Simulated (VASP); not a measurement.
CaF2: stress against strain

CaF2 (fluorite, Fm-3m, 12.673 Å³/atom and stress up to 0.19 GPa in the relaxed cell, cube axes along x, y and z) under an equal strain ε along x and y, with z held. LDA in VASP (plane waves, PAW), 600 eV, 10×10×10 Γ-centred mesh, Gaussian smearing 0.05 eV; ions are relaxed, or left where forces stay under 0.02 eV/Å, within the symmetry of each cell. Against the start cell, which lies near the measured one, the relaxed cell differs by -6.6 % in volume; the values below rest on it. Stress is positive for a compressed cell.

Here s stands for strain and y for stress xx.

```csv
strain (%),stress xx (GPa)
-3.00,?
-1.50,3.75
-1.00,2.38
-0.50,1.07
0.00,-0.19
0.50,-1.38
1.00,-2.52
1.50,-3.60
```

### Question
Fit y against s with a straight line, and predict the withheld value at s = -3.00.

### Answer
Means: s 0, y -0.070. About the means, the sum of products is -17.150 and the sum of squares of s is 7.0000; the slope is their ratio. Least squares gives y = -0.070 - 2.4500·s. Residuals (row less fit): 0.145, 0.000, -0.085, -0.120, -0.085, 0.000, 0.145; standard error 0.119 (degrees of freedom: 5). The slope gives the elastic constants C11 + C12 = 245 ± 5 GPa (± standard error of the fit, which holds the terms cut off). At the withheld row, y = -0.070 - 2.4500 × (-3.0) = 7.280 GPa. The calculation gives 8.28 GPa, 1.000 GPa above the prediction (8.4 % of the range of y in the table). The row lies outside the fitted rows, so this is an extrapolation. From the scatter of the fitted rows alone, a prediction at this place has a standard error of 0.186 GPa, so the miss is 5.4 times that.

A polynomial of degree 2 through the 12 other runs of the series gives 8.22 there, so most of the miss is curvature that the fit leaves out. Rows are the converged runs of the series near zero and its far end, less any whose ions stayed unrelaxed beside relaxed ones; series whose fitted rows scatter by over a few per cent of the range, as at a crossing or softening among them, aren't shown in this form. Most that stay on the fit to the last digits aren't either.
